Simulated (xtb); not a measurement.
xtb 6.7.1, GFN2-xTB: Ba(Cl)(nacnac)(tmeda) (CC1=CC(C)=[N](C)->[Ba]2([Cl])([N]1C)<-[N](C)(C)CC[N]->2(C)C), 48 atoms. The geometry is a generated start, not checked to be a minimum at this level.

method: GFN2-xTB
--acc: 1 (default)
--etemp (K): 300 (default)
detailed input (--input): none: ANC optimiser, Lindh (1995) Hessian, microcycle=20, maxdispl=1.0, hlow=0.01 (default)
basis functions: 117
valence electrons: 110

The structure is relaxed from this start with --opt LEVEL for the levels crude, sloppy, loose, lax, normal, tight, vtight, extreme, once each. Up to the end of the extreme run atoms move by at most 1.7 Å along an axis.

Question: Which level is enough to come within 20 meV of the tightest end point?

Answer: normal: 64 cycles against 92, ending 0.53 meV above.

| level | cycles | energy above the extreme run (meV) | gradient norm (eV/Å) |
|---|---|---|---|
| crude | 1 | 58 | 0.15 |
| sloppy | 1 | 58 | 0.15 |
| loose | 1 | 58 | 0.15 |
| lax | 4 | 56 | 0.10 |
| normal | 64 | 0.53 | 0.028 |
| tight | 74 | 0.077 | 0.012 |
| vtight | 82 | 0.033 | 0.0073 |
| extreme | 92 | — | 0.0017 |
